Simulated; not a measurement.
We consider AlP (model structure, from the CdTe type, P3₁21, No. 152), described by PBE (PAW).

Settings: plane-wave cutoff 520 eV, 12×12×4 k mesh (along the axes of the cell as run), Fermi–Dirac smearing 0.01 eV, scalar-relativistic PAW data made under PBE.

Cell (relaxed with PBEsol):

```
CELL_PARAMETERS angstrom
      3.82135     0.00000     0.00000
     -1.91067     3.30938     0.00000
      0.00000     0.00000     8.63242
ATOMIC_POSITIONS crystal
  Al 0.00000 0.49978 0.66667
  Al 0.50022 0.50022 0.00000
  Al 0.49978 0.00000 0.33333
  P  0.00000 0.49986 0.16667
  P  0.50014 0.50014 0.50000
  P  0.49986 0.00000 0.83333
```

Q: What does this level give for the band gap, smallest direct gap on the k points sampled and direct gap at Γ?

A: 
band gap: 0.93 eV (indirect)
smallest direct gap on the k points sampled: 2.03 eV
direct gap at Γ: 2.14 eV

Note: the cell keeps the symmetry of its start, so it can be a saddle point; cell and atoms aren't relaxed at this level (pressure 2.1 GPa).

Computed values are for the static lattice.

A model structure was made by putting elements into a prototype or built by hand; it is no filed structure, need not be a known phase, and can be a saddle point held by its symmetry.
